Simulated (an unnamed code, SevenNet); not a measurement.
For K2PdBr4 (P4/mmm, No. 123; start mp-27138), the machine-learned potential SevenNet-0 (trained on PBE and PBE+U data) gives:

```
Property              Result
-------------------  -------
lattice constant a   7.557 Å
lattice parameter c  4.415 Å
```

Problem. What does PBEsol (unnamed code, plane waves, PAW) give for the same quantities?

Solution. 
- lattice constant a: 7.341 Å (decreases by 2.9 %)
- lattice parameter c: 4.296 Å (drops by 2.7 %)

Changes are worked out from the printed values.

Unless a cell is named, each level is at its own relaxed cell (SevenNet-0 36.02, PBEsol 33.07 Å³/atom).

Caveats: the relaxation could not lower the start's symmetry, so the cell can be a saddle point above a distorted one (SevenNet-0, PBEsol). The unnamed code's density-functional and Hartree–Fock values are scalar-relativistic unless marked +SOC, with PAW data made under PBE.

A start named mp-… is a Materials Project structure, which can be a computed phase never made.
